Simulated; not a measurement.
ZnSe in the zinc blende type, held in plane at the (110) lattices named and relaxed along the normal. Left out are strains over 5 % and unequal in-plane strains.

Levels used, each named beside its values: PBE (plane waves to 420 eV, PAW); r2SCAN (plane waves to 500 eV, PAW); PBE with spin-orbit coupling (plane waves to 420 eV, PAW); HSE06 (plane waves to 420 eV, PAW); HSE06 with spin-orbit coupling (plane waves to 420 eV, PAW). Geometries and values that name no level are of the first. Values not marked SOC have no spin–orbit coupling; PBE gaps are too small against experiment. HSE06 ran on meshes of its own (5×4×5, 4×3×4); its edges and gaps are taken over the mesh and over extra points off it, mostly where PBE has its edges.

```tsv
in-plane lattice of	in-plane strain (%)	strain along the normal (%)
Si	-4.560	3.84
AlP	-3.910	3.20
GaAs -2 %	-1.750	1.38
BeTe	-1.200	0.90
MgS	-0.6000	0.45
AlAs	-0.06000	0.06
CdS	3.370	-2.11
InP	3.970	withheld
HgS	4.530	-2.64
```

Task: Fit y = a + b x to the rows shown by least squares, with x the second column and y the third, and predict the withheld row.

Result: The fit gives a = 0.264 and b = -0.711, with a root-mean-square miss of 0.229 on the rows shown. At x = 3.970 it predicts -2.56; the run gives -2.37, a miss of -0.19.
